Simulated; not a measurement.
Spinel HgCr₂O₄ was calculated with PBEsol (plane waves, PAW).

Run with plane-wave cutoff 520 eV, 8×8×8 k mesh, Fermi–Dirac smearing 0.01 eV, spin-polarised with parallel moments, scalar-relativistic PAW data made under PBE.

Energies at three volumes about the minimum:

| V (Å³/atom) | E − E_lowest (meV/atom) |
|---|---|
| 11.307 | 2.70 |
| 11.538 | 0.00 |
| 11.769 | 2.43 |

Question: Fit a parabola by hand: where is the minimum, and what is the bulk modulus?

Answer: Slopes: (0.00 − 2.70)/(11.538 − 11.307) = -11.688 and (2.43 − 0.00)/(11.769 − 11.538) = 10.519 meV/Å³. Curvature E″ = 2 × (10.519 − (-11.688))/(11.769 − 11.307) = 96.134 meV/Å⁶. From the middle of the first interval, the slope vanishes at V0 = 11.4225 − (-11.688)/96.134 = 11.544 Å³/atom. B = V0 E″ = 11.544 × 96.134 meV/Å³ × 0.1602 GPa per meV/Å³ = 178 GPa. The full Birch–Murnaghan fit to all volumes gives V0 = 11.540 Å³/atom and B0 = 178 GPa.

Note: the magnetic order was assumed, not searched for or taken from measurement; functionals without U or exact exchange can leave correlated insulators metallic, so the missing gap need not be real.
